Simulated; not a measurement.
**SiC, thickness series**

The parent structure is SiC in the zinc blende structure (space group F-43m, No. 216; a = 4.356 Å). Axes: x, y, z lie along the cube axes.

Free-standing slabs (2 atom(s) a layer) normal to [110] with 15 Å of vacuum; in-plane cell held at bulk.

Method: plane-wave PAW DFT at the r2SCAN level (unnamed code 500 eV), no spin-orbit coupling.

Notes on the quantities. excess energy per area of both faces: slab less bulk energy over the cell's area: twice a surface energy; uncertain by up to 0.07 J/m²; layer's space group: with vacuum.

```tsv
variant	excess energy per area of both faces	band gap	gap character	layer's space group	thickness between the outermost nuclei
base	–	1.71 eV	–	–	–
1 layer	–	0.16 eV	direct at U	Pmm2 (No. 25)	–
2 layers	4.45 J/m²	2.60 eV	indirect, k = (0.182, 3/8, 0) in the run's primitive reciprocal basis → Γ–X (85 % along)	Pmn2_1 (No. 31)	1.45 Å
3 layers	…	…	–	Pmm2 (No. 25)	3.10 Å
4 layers	6.26 J/m²	0.94 eV	…	Pmn2_1 (No. 31)	4.60 Å
5 layers	…	0.26 eV	indirect, U → X	Pmm2 (No. 25)	6.15 Å
6 layers	6.36 J/m²	0.71 eV	indirect, U → X	Pmn2_1 (No. 31)	7.67 Å
7 layers	6.38 J/m²	0.25 eV	indirect, U → X	Pmm2 (No. 25)	9.22 Å
```

### Question
What belongs in the blanks?

### Answer

- 3 layers, excess energy per area of both faces: 6.7 J/m²
- 3 layers, band gap: zero
- 4 layers, gap character: indirect, Z–U (67 % along) → k = (0.455, 0, 0) in the run's primitive reciprocal basis
- 5 layers, excess energy per area of both faces: 6.43 J/m²

Slab and bulk use different k-meshes, which limits the precision of the excess energy. Stability against distortions was not tested. The final runs are not spin-polarised. A zero or small gap of SiC can be the functional's error rather than a property of the material. Labels are those of the standard path for the cell's own space group.
